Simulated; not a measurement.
**Element substitutions in SrTiO3**

Start from SrTiO3 (space group I4/mcm, No. 140; a = 5.4873 Å, c = 7.8087 Å).

Each row replaces one element on all its sites; cell and atoms are relaxed.

The values are results of an electronic-structure code, PBEsol, PAW, cutoff 420 eV, spin-orbit coupling left out, not measurements.

```csv
change,volume per atom,band gap
base,11.76 Å³,1.97 eV
O → Se,23.50 Å³,zero
Ti → Zr,___,___
Ti → Re,12.16 Å³,zero
```

Problem. Complete the table.

Solution. 
- Ti → Zr, volume per atom: 13.69 Å³
- Ti → Zr, band gap: 3.71 eV

Stability against distortions was not tested. As relaxed here, SrTiSe3 and SrReO3 are hypothetical phases, not in the database extracts checked. For SrZrO3 in this form, whether it has been made was not checked. Starting moments died away, wholly or in part, for Ti → Re; another magnetic solution may exist. No Hubbard U is applied, and correlation can decide whether such a compound is a metal. All final runs are without spin polarisation. This is not the structure that SrTiO3 has at room temperature and ambient pressure. A zero or small gap of SrTiSe3 can be the functional's error rather than a property of the material.
